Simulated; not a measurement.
## Response to strain in SnTe

The reference is SnTe in the rock salt structure (space group Fm-3m, No. 225; a = 6.370 Å). Axes: x, y, z lie along the cube axes.

Strains are applied to the cell and any free atomic positions relax.

Computed with r2SCAN, PAW, 500 eV (spin-orbit coupling left out).

Candidates:
(a) tensor shear ε_xy = +1.43 %
(b) tensor shear ε_xy = +0.29 %
(c) tensor shear ε_xy = +1.71 %
(d) tensor shear ε_xy = +2.00 %

Notes on the quantities. energy relative to the base: free energy F.

**Question.** Order them by energy relative to the base, lowest first.

**Answer.** (b) tensor shear ε_xy = +0.29 % (+0.1 meV/atom), (a) tensor shear ε_xy = +1.43 % (+1.5 meV/atom), (c) tensor shear ε_xy = +1.71 % (+2.2 meV/atom), (d) tensor shear ε_xy = +2.00 % (+2.9 meV/atom)

No phonon test of stability was made. All final runs are without spin polarisation.
